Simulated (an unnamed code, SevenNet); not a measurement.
# Ta₅Si₃ (I4/mcm, No. 140): lattice constant a by level of theory

No measured value is used here.

```csv
level (code),value (Å)
SevenNet-0 (SevenNet),6.557
SevenNet-l3i5 (SevenNet),6.562
LDA (unnamed code),6.463
PBE (unnamed code),6.556
PBEsol (unnamed code),…
PBE-D3(BJ) (unnamed code),…
PBE-D4 (unnamed code),6.521
```

Task: Fill in the missing entries.

Result: 
- PBEsol (unnamed code), value (Å): 6.503
- PBE-D3(BJ) (unnamed code), value (Å): 6.495

Density-functional levels without +SOC have no spin–orbit coupling. The unnamed code's density-functional and Hartree–Fock values are scalar-relativistic unless marked +SOC, with PAW data made under PBE.

Machine-learned potentials (SevenNet-0, SevenNet-l3i5) are trained on DFT data, which may include these solids.
